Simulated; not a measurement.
## A computed series for ZnSiP2: response to strain

Consider ZnSiP$_{2}$ in the chalcopyrite structure (space group I-42d, No. 122; a = 5.3531 Å, c = 10.4452 Å). Axes: x, y, z lie along a, b, c of the conventional cell.

Strains are applied to the cell and any free atomic positions relax.

The values are results of PBEsol/PAW, no spin-orbit coupling, not measurements.

```json
[
 {"change": "base", "electron mass": "1.4 mₑ along c, 0.25 mₑ across (at Γ)", "shortest interatomic distance": "225.5 pm"},
 {"change": "uniaxial strain ε_xx = +0.75 %", "electron mass": "1.4 mₑ along z, 0.25 mₑ across (at Γ)", "shortest interatomic distance": "___"},
 {"change": "uniaxial strain ε_xx = +1.50 %", "electron mass": "1.4 mₑ along z, 0.25 mₑ across (at Γ)", "shortest interatomic distance": "226.3 pm"},
 {"change": "uniaxial strain ε_xx = +2.25 %", "electron mass": "1.5 mₑ along z, 0.25 mₑ across (at Γ)", "shortest interatomic distance": "226.7 pm"},
 {"change": "uniaxial strain ε_xx = +3.00 %", "electron mass": "1.5 mₑ along z, 0.26 mₑ across (at Γ)", "shortest interatomic distance": "227.1 pm"}
]
```

Question: What belongs in the blanks?

Answer: 
- uniaxial strain ε_xx = +0.75 %, shortest interatomic distance: 225.9 pm

The levels and masses belong to the bands next to the band gap. Masses are band curvatures over ±0.01 Å⁻¹ around the edge. Stability against distortions was not tested.
